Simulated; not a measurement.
Reference: IrO$_{2}$ (P4_2/mnm), PBEsol, DFPT electron-phonon coupling, linearised Boltzmann equation (plane waves, PAW, scalar-relativistic); geometry: relaxed with this functional, without spin-orbit coupling.

```cif
data_Ir2O4
_chemical_formula_sum 'Ir2 O4'
_space_group_name_H-M_alt 'P42/mnm'
_space_group_IT_number 136
_space_group_name_Hall '-P 4n 2n'
_cell_length_a 4.47139
_cell_length_b 4.47139
_cell_length_c 3.15347
_cell_angle_alpha 90.000
_cell_angle_beta 90.000
_cell_angle_gamma 90.000
loop_
_atom_site_label
_atom_site_type_symbol
_atom_site_symmetry_multiplicity
_atom_site_Wyckoff_symbol
_atom_site_fract_x
_atom_site_fract_y
_atom_site_fract_z
_atom_site_occupancy
Ir1 Ir 2 a 0.00000 0.00000 0.00000 1
O1 O 4 f 0.30879 0.30879 0.00000 1
```

- resistivity at 300 K: 8.4 μΩ·cm
- mean free path at 300 K: 16.3 nm

Q: Replace Ir by Os on the same sites and relax. What happens?

A: OsO₂ (P4_2/mnm): volume per atom 10.5 to 10.5 Å³; resistivity at 300 K rises (8.4 μΩ·cm to 30 μΩ·cm); mean free path at 300 K falls (16.3 nm to 6.8 nm).

Moves up to 16 % count as about the same. Metals; harmonic phonons alone scatter; means over directions. The mean free path is weighted by the current that each state carries. Halving the electron mesh moves these values by up to 11 %; q meshes are mostly untested. Some of the runs warned that the eigensolver left states short of its tolerance. Spin-orbit coupling is left out.

Formula and space group known from diffraction (Crystallography Open Database), not checked to be the room-temperature form: OsO2 (P4_2/mnm). The missing spin-orbit coupling matters most for IrO2 (P4_2/mnm), OsO2 (P4_2/mnm).
